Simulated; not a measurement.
## (Al,Ga)2O3: AlGaO3

A 60-atom cell of (Al,Ga)2O3 started in the corundum structure, site fractions Al 0.500, Ga 0.500, short-range order +0.58 among the nearest mixed sites (0 is random, a negative value favours unlike neighbours), space group P1 at the end.

The mixing enthalpy is taken against the end members in the corundum type (which need not be the stable form of Ga2O3), relaxed in the same cell and mesh.

All values below come from PBE (plane waves to 420 eV, PAW). No spin–orbit coupling; PBE gaps are too small against experiment. Its k-point mesh 3×4×2, Fermi–Dirac width 0.01 eV.

| Property | Result |
|---|---|
| volume per atom | 9.41 Å³ |
| Al–O bonds | 1.952 Å on average, from 1.876 to 2.039 (72) |
| Ga–O bonds | 2.012 Å on average, from 1.916 to 2.126 (72) |
| mixing enthalpy per site of the mixed sublattice | 35 meV |
| departure of the mean lattice parameter from Vegard's line | under 0.15 %, inside the noise of the relaxations |
| PBE gap over the mesh and listed points off it | 3.58 eV |

```yaml
crystal:
  lattice:
    - [7.39894, 4.27191, -0.00200]
    - [-2.46513, 4.26986, -0.00004]
    - [-0.00266, -0.00166, 13.40232]
  atoms:
    - { symbol: Al, position: [0.99894, 0.00066, 0.85511] }
    - { symbol: Ga, position: [0.50048, 0.49920, 0.86033] }
    - { symbol: Al, position: [0.33326, 0.00085, 0.17950] }
    - { symbol: Ga, position: [0.16620, 0.50005, 0.52249] }
    - { symbol: Al, position: [0.83329, 0.49909, 0.17951] }
    - { symbol: Ga, position: [0.66742, 0.99996, 0.52277] }
    - { symbol: Ga, position: [0.00033, 0.99988, 0.35197] }
    - { symbol: Ga, position: [0.49976, 0.50018, 0.35188] }
    - { symbol: Ga, position: [0.33225, 0.99984, 0.69477] }
    - { symbol: Al, position: [0.16551, 0.49818, 0.01956] }
    - { symbol: Al, position: [0.83441, 0.50043, 0.69041] }
    - { symbol: Al, position: [0.66745, 0.00175, 0.01972] }
    - { symbol: Al, position: [0.99979, 0.99951, 0.14460] }
    - { symbol: Al, position: [0.50012, 0.50047, 0.14407] }
    - { symbol: Ga, position: [0.33385, 0.00018, 0.47878] }
    - { symbol: Al, position: [0.16227, 0.50086, 0.81937] }
    - { symbol: Ga, position: [0.83318, 0.49994, 0.47817] }
    - { symbol: Al, position: [0.67083, 0.99883, 0.81770] }
    - { symbol: Ga, position: [0.99842, 0.00059, 0.64930] }
    - { symbol: Ga, position: [0.50203, 0.49965, 0.64989] }
    - { symbol: Al, position: [0.33091, 0.99826, 0.98092] }
    - { symbol: Ga, position: [0.16684, 0.50001, 0.30488] }
    - { symbol: Al, position: [0.83543, 0.50178, 0.98036] }
    - { symbol: Ga, position: [0.66662, 0.99991, 0.30468] }
    - { symbol: O, position: [0.01495, 0.65112, 0.41460] }
    - { symbol: O, position: [0.51605, 0.15175, 0.41435] }
    - { symbol: O, position: [0.34085, 0.64307, 0.75550] }
    - { symbol: O, position: [0.17988, 0.15185, 0.08160] }
    - { symbol: O, position: [0.84555, 0.15908, 0.75655] }
    - { symbol: O, position: [0.68062, 0.65355, 0.08039] }
    - { symbol: O, position: [0.81862, 0.15036, 0.41516] }
    - { symbol: O, position: [0.31771, 0.65215, 0.41381] }
    - { symbol: O, position: [0.14870, 0.15823, 0.75827] }
    - { symbol: O, position: [0.98620, 0.65218, 0.08104] }
    - { symbol: O, position: [0.65937, 0.66037, 0.75369] }
    - { symbol: O, position: [0.48591, 0.15411, 0.08094] }
    - { symbol: O, position: [0.98345, 0.35370, 0.58904] }
    - { symbol: O, position: [0.48482, 0.84685, 0.58507] }
    - { symbol: O, position: [0.31213, 0.34167, 0.92023] }
    - { symbol: O, position: [0.15508, 0.85564, 0.24207] }
    - { symbol: O, position: [0.81994, 0.84671, 0.91841] }
    - { symbol: O, position: [0.65505, 0.35613, 0.24209] }
    - { symbol: O, position: [0.83233, 0.79806, 0.58815] }
    - { symbol: O, position: [0.33408, 0.30335, 0.58577] }
    - { symbol: O, position: [0.16554, 0.80407, 0.91828] }
    - { symbol: O, position: [0.99451, 0.30448, 0.24257] }
    - { symbol: O, position: [0.67370, 0.30034, 0.92041] }
    - { symbol: O, position: [0.49450, 0.80480, 0.24160] }
    - { symbol: O, position: [0.18042, 0.85031, 0.58565] }
    - { symbol: O, position: [0.68632, 0.34801, 0.58837] }
    - { symbol: O, position: [0.51450, 0.86047, 0.91929] }
    - { symbol: O, position: [0.35042, 0.33996, 0.24199] }
    - { symbol: O, position: [0.01309, 0.34681, 0.91941] }
    - { symbol: O, position: [0.85045, 0.83887, 0.24221] }
    - { symbol: O, position: [0.16656, 0.19769, 0.41468] }
    - { symbol: O, position: [0.66688, 0.69697, 0.41420] }
    - { symbol: O, position: [0.50740, 0.18859, 0.75525] }
    - { symbol: O, position: [0.33299, 0.69423, 0.08006] }
    - { symbol: O, position: [0.99806, 0.69042, 0.75663] }
    - { symbol: O, position: [0.83375, 0.19398, 0.08192] }
```
